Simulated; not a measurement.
## Alloy series in CsSnBr3

The parent structure is CsSnBr3 in the cubic perovskite structure (space group Pm-3m, No. 221; a = 5.896 Å).

The other end (x = 1) is CsSnAu$_{3}$ in the cubic perovskite structure (space group Pm-3m, No. 221; a hypothetical phase, not in the database extracts checked): 31.87 Å³/atom, gap zero; this end may not be an ambient phase.

Au replaces a fraction x of Br; each row is one arrangement (x, atoms in the cell, starting space group or random), fully relaxed.

Calculations: PBE (plane waves to 420 eV, PAW, no spin-orbit coupling).

Notes on the quantities. mixing energy: to 0.01 eV only: unlike meshes or grids; against an end that may be hypothetical.

```tsv
case	mixing energy	shortest interatomic distance	density
base	–	5.571 bohr	3.98 g/cm³
x(Au) = 0.333, 10 atoms, Pmm2	(withheld)	(withheld)	5.30 g/cm³
x(Au) = 0.5, 10 atoms, P-4m2	(withheld)	5.184 bohr	6.10 g/cm³
x(Au) = 0.5, 10 atoms, Cmmm	+0.02 eV/atom	5.005 bohr	6.05 g/cm³
x(Au) = 0.5, 10 atoms, Fmmm	+0.02 eV/atom	(withheld)	6.05 g/cm³
x(Au) = 0.833, 10 atoms, P4/mmm (arrangement A)	+0.01 eV/atom	5.054 bohr	7.70 g/cm³
x(Au) = 0.833, 10 atoms, P4/mmm (arrangement B)	+0.01 eV/atom	5.061 bohr	7.81 g/cm³
```

### Question
Some entries are withheld; estimate them.

### Answer

- x(Au) = 0.333, 10 atoms, Pmm2, mixing energy: +0.04 eV/atom
- x(Au) = 0.333, 10 atoms, Pmm2, shortest interatomic distance: 5.086 bohr
- x(Au) = 0.5, 10 atoms, P-4m2, mixing energy: +0.06 eV/atom
- x(Au) = 0.5, 10 atoms, Fmmm, shortest interatomic distance: 5.008 bohr

These are small ordered cells, not random alloys; other orderings at the same x differ. Spin-orbit coupling, missing from the scalar runs, can matter with Au. No phonon test of stability was made. The final runs are not spin-polarised. Many cubic perovskites are stable only at high temperature; tilts and polar distortions were not tested. The zero or small gap of CsSnAuBr2, Cs2Sn2Au3Br3 and Cs2Sn2Au5Br can change with the level of theory.

The program is an electronic-structure code.
